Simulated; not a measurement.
Start of a relaxation of a bare Ag wire along [100], 9 atoms a period:

```xyz
9
Lattice="15.5000 0.0000 0.0000 0.0000 15.5000 0.0000 0.0000 0.0000 4.1500" Properties=species:S:1:pos:R:3 pbc="T T T"
Ag     5.6750     5.6750     0.0000
Ag     5.6750     7.7500     2.0750
Ag     5.6750     9.8250     0.0000
Ag     7.7500     5.6750     2.0750
Ag     7.7500     7.7500     0.0000
Ag     7.7500     9.8250     2.0750
Ag     9.8250     5.6750     0.0000
Ag     9.8250     7.7500     2.0750
Ag     9.8250     9.8250     0.0000
```

Computed with PBE (plane waves to 420 eV, PAW). Mesh 1×1×16. No spin polarisation. Isolated but for its images some 11 Å away. An idealised model, cut from the bulk lattice. Values not marked SOC lack spin–orbit coupling. Fermi–Dirac width 0.05 eV. Atoms and the period are free.

Task: What does it relax into, and how much energy is released?

Result: The free energy falls by 1.363 eV a period.

```xyz
9
Lattice="15.5000 0.0000 0.0000 0.0000 15.5000 0.0000 0.0000 0.0000 2.8269" Properties=species:S:1:pos:R:3 pbc="T T T"
Ag     5.3236     5.3236     0.0000
Ag     5.1397     7.7500     1.4134
Ag     5.3236    10.1764     0.0000
Ag     7.7500     5.1397     1.4134
Ag     7.7500     7.7500     0.0000
Ag     7.7500    10.3603     1.4134
Ag    10.1764     5.3236     0.0000
Ag    10.3603     7.7500     1.4134
Ag    10.1764    10.1764     0.0000
```
